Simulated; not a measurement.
Functionals compared on the (100) surface of orthorhombic SrSnO3 in its 1x1 cell (cut with top plane 2 O, bottom plane 2 O), outermost plane spacing 1.05 Å in the ideal cut, in the program (plane waves, PAW). The structure was relaxed with PBE; the other rows are single points on it, each with its references at the same level. Cutoff 420 eV (500 eV for r2SCAN). HSE06 used the coarser mesh 3x2x1.

Set-up: 40 atoms, O24Sn8Sr8, 11.2 Å thick at the start; mesh 5x3x1; 0.025 eV smearing; dipole correction on; all atoms relaxed; held to the start's symmetry, so lower structures may exist; no spin, no spin-orbit, no U. These notes are the PBE run's.

| functional | surface energy (J/m²) | rough cost of the single point |
|---|---|---|
| PBE | 1.09 | – |
| LDA | 1.42 | very roughly 3 core-minutes |
| PBEsol | 1.25 | around 4 core-minutes (rough) |
| RPBE | 0.90 | roughly 4 core-minutes |
| r2SCAN | 1.39 | roughly 8 core-minutes |
| HSE06 | 1.26 | about 80 core-minutes (a rough figure) |

The program is an electronic-structure code.
